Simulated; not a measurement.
## (Si)12/(ZnS)8 zinc blende (110) superlattice on Si

A (110) superlattice of 12 layers of Si and 8 of ZnS (both in the zinc blende type), in-plane lattice that of Si; the cell holds Si24Zn8S8. Offsets are the edge of ZnS less that of Si.

Methods: PBE (plane waves to 420 eV, PAW); HSE06 (plane waves to 420 eV, PAW). Geometries and values that name no level are of the first. Scalar-relativistic, without spin–orbit coupling; PBE gaps are too small against experiment. Its k-point mesh 6×5×1, Fermi–Dirac width 0.01 eV. HSE06 ran on meshes of its own (5×4×5); its edges and gaps are taken over the mesh and over extra points off it, mostly where PBE has its edges.

- period: 38.59 Å
- in-plane lattice vector: 3.869 Å
- strain of bulk ZnS held on this lattice, in plane and along the normal: +0.52 and +0.44 %, then -0.33 %
- PBE gap of the superlattice over the mesh and listed points off it: 0.79 eV
- valence offset, ZnS less Si (PBE): -1.26 eV
- conduction offset, ZnS less Si (PBE): +0.10 eV
- alignment (PBE): type I (straddling)
- valence offset, ZnS less Si (HSE06 edges on the PBE line-up): -1.65 eV
- conduction offset, ZnS less Si (HSE06 edges on the PBE line-up): +0.36 eV
- alignment (HSE06 edges on the PBE line-up): type I (straddling)

```yaml
crystal:
  lattice:
    - [3.86904, 0.00000, 0.00000]
    - [0.00000, 5.46735, 0.00000]
    - [0.00000, 0.00000, 38.59425]
  atoms:
    - { symbol: Si, position: [0.00000, 0.98892, 0.00105] }
    - { symbol: Si, position: [0.50000, 0.23547, 0.99997] }
    - { symbol: Si, position: [0.50000, 0.47085, 0.05097] }
    - { symbol: Si, position: [0.00000, 0.71997, 0.04951] }
    - { symbol: Si, position: [0.00000, 0.97294, 0.09976] }
    - { symbol: Si, position: [0.50000, 0.22255, 0.10089] }
    - { symbol: Si, position: [0.50000, 0.47258, 0.15080] }
    - { symbol: Si, position: [0.00000, 0.72239, 0.15005] }
    - { symbol: Si, position: [0.00000, 0.97269, 0.20025] }
    - { symbol: Si, position: [0.50000, 0.22254, 0.20081] }
    - { symbol: Si, position: [0.50000, 0.47267, 0.25086] }
    - { symbol: Si, position: [0.00000, 0.72253, 0.25041] }
    - { symbol: Si, position: [0.00000, 0.97267, 0.30051] }
    - { symbol: Si, position: [0.50000, 0.22253, 0.30097] }
    - { symbol: Si, position: [0.50000, 0.47269, 0.35112] }
    - { symbol: Si, position: [0.00000, 0.72254, 0.35056] }
    - { symbol: Si, position: [0.00000, 0.97258, 0.40057] }
    - { symbol: Si, position: [0.50000, 0.22239, 0.40132] }
    - { symbol: Si, position: [0.50000, 0.47294, 0.45161] }
    - { symbol: Si, position: [0.00000, 0.72255, 0.45048] }
    - { symbol: Si, position: [0.00000, 0.97085, 0.50040] }
    - { symbol: Si, position: [0.50000, 0.21997, 0.50187] }
    - { symbol: Si, position: [0.50000, 0.48892, 0.55032] }
    - { symbol: Si, position: [0.00000, 0.73547, 0.55140] }
    - { symbol: Zn, position: [0.00000, 0.01086, 0.59886] }
    - { symbol: S, position: [0.50000, 0.28264, 0.60109] }
    - { symbol: Zn, position: [0.50000, 0.54705, 0.65109] }
    - { symbol: S, position: [0.00000, 0.79285, 0.65215] }
    - { symbol: Zn, position: [0.00000, 0.04364, 0.70161] }
    - { symbol: S, position: [0.50000, 0.29200, 0.70059] }
    - { symbol: Zn, position: [0.50000, 0.54313, 0.75045] }
    - { symbol: S, position: [0.00000, 0.79175, 0.75119] }
    - { symbol: Zn, position: [0.00000, 0.04313, 0.80092] }
    - { symbol: S, position: [0.50000, 0.29175, 0.80019] }
    - { symbol: Zn, position: [0.50000, 0.54364, 0.84976] }
    - { symbol: S, position: [0.00000, 0.79200, 0.85078] }
    - { symbol: Zn, position: [0.00000, 0.04705, 0.90028] }
    - { symbol: S, position: [0.50000, 0.29285, 0.89922] }
    - { symbol: Zn, position: [0.50000, 0.51086, 0.95251] }
    - { symbol: S, position: [0.00000, 0.78264, 0.95029] }
```
